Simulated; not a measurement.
Cell and atoms of amorphous Si$_{30}$N$_{40}$Ag: The frame is taken from the quench, at a set temperature of 300 K (mean kinetic temperature of the stretch 316 K), run with the CHGNet potential and a short-range wall. N atoms were pushed apart under 1.9 Å during the dynamics, to hinder bonds among them. The volume is set by the preparation, not predicted. It is a model cell: composition and starting density were chosen by hand, and all elements were melted together. The stretch lasted under a few ps.

```
AgN40Si30
1.0
    9.30870     0.00000     0.00000
    0.00000     9.30870     0.00000
    0.00000     0.00000     9.30870
Si N Ag
30 40 1
Direct
  0.73800   0.01968   0.03547
  0.54218   0.80269   0.92349
  0.88159   0.81203   0.29255
  0.52113   0.33423   0.91617
  0.13964   0.99226   0.29549
  0.48852   0.49278   0.62222
  0.07119   0.95145   0.72977
  0.09409   0.12773   0.99513
  0.26211   0.19072   0.73220
  0.33880   0.21411   0.46435
  0.84063   0.31581   0.01759
  0.56339   0.45820   0.36794
  0.27717   0.68834   0.74461
  0.26809   0.41252   0.95410
  0.03432   0.55267   0.25712
  0.85953   0.56389   0.54006
  0.60860   0.72650   0.42193
  0.72161   0.55686   0.84167
  0.46378   0.94946   0.32436
  0.84549   0.31670   0.35221
  0.85044   0.98604   0.47208
  0.01171   0.81764   0.04284
  0.39419   0.90499   0.63313
  0.14200   0.31170   0.24001
  0.00521   0.59521   0.80797
  0.63449   0.16006   0.29037
  0.17066   0.46191   0.54403
  0.51006   0.60679   0.09139
  0.80680   0.84677   0.76996
  0.24898   0.80729   0.13511
  0.99242   0.79680   0.85902
  0.47048   0.12035   0.37084
  0.12812   0.09928   0.81494
  0.17202   0.46757   0.35003
  0.16572   0.28356   0.05842
  0.89638   0.97138   0.65644
  0.89143   0.63264   0.34281
  0.95758   0.37431   0.20633
  0.64285   0.65187   0.97565
  0.29178   0.88405   0.28783
  0.32376   0.57493   0.60695
  0.09784   0.68785   0.14286
  0.99943   0.92255   0.38336
  0.20641   0.84810   0.66420
  0.79678   0.14128   0.39129
  0.03414   0.57044   0.61908
  0.54125   0.61947   0.26941
  0.67786   0.24273   0.95781
  0.47881   0.84425   0.48448
  0.35237   0.28936   0.85199
  0.19936   0.16477   0.33274
  0.67350   0.92356   0.87999
  0.86212   0.87695   0.11494
  0.42952   0.45128   0.04371
  0.60058   0.02378   0.17109
  0.74152   0.85256   0.40822
  0.19265   0.56649   0.87854
  0.37181   0.09526   0.62151
  0.67307   0.34427   0.27423
  0.87015   0.38317   0.52281
  0.78297   0.67734   0.70562
  0.14091   0.96403   0.09002
  0.19577   0.28554   0.58797
  0.43775   0.78797   0.77402
  0.91025   0.13226   0.02041
  0.58079   0.44528   0.77451
  0.88321   0.46807   0.90829
  0.40829   0.76481   0.05105
  0.64272   0.57370   0.51453
  0.45573   0.37083   0.48170
  0.76505   0.25055   0.69824
```

Level of theory: PBE, scalar-relativistic without spin-orbit coupling (plane waves to 420 eV, PAW). Sampling: the zone centre alone; Fermi-Dirac width 0.02 eV; collinear spin, started from a total moment of 1 μB (at the end a net moment of 1.0 μB). One k-point is coarse where levels lie close to the Fermi energy, as here: forces can move by some tenths of an eV/Å on a denser mesh.

Problem. What static pressure (without the ions' kinetic part) does the frame have on this sampling and cutoff?

Solution. 2.49 GPa

Problem. Which atoms bear the largest forces, and how large is the r.m.s. force component?

Solution. Si30 (3.35 eV/Å along [0.94, -0.22, -0.25]), Si20 (2.99 eV/Å along [-0.40, 0.24, 0.88]), Si10 (2.72 eV/Å along [0.46, -0.30, 0.84]), Si7 (2.71 eV/Å along [-0.12, -0.98, -0.13]), N53 (2.63 eV/Å along [-0.64, -0.45, 0.63]), Si9 (2.36 eV/Å along [0.26, 0.17, -0.95]), Si5 (2.34 eV/Å along [0.87, 0.49, 0.05]), Si17 (2.32 eV/Å along [-0.83, 0.48, -0.26]). The r.m.s. component is 0.95 eV/Å.
